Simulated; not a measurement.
# Response to strain in SiC

The reference is SiC (space group P6_3mc, No. 186; a = 3.094 Å, c = 10.129 Å). Axes: x lies along a and z along c of the hexagonal cell.

Strains are applied to the cell and any free atomic positions relax.

Method: PBE (PAW; 420 eV plane waves; no spin-orbit coupling).

Candidates:
(a) uniaxial strain ε_zz = +0.75 %
(b) uniaxial strain ε_zz = +1.50 %
(c) uniaxial strain ε_zz = +3.00 %

Notes on the quantities. energy relative to the base: free energy F.

Order them by energy relative to the base, lowest first.

(a) uniaxial strain ε_zz = +0.75 % (+1.0 meV/atom), (b) uniaxial strain ε_zz = +1.50 % (+3.8 meV/atom), (c) uniaxial strain ε_zz = +3.00 % (+15 meV/atom)

Whether these cells are dynamically stable was not tested.
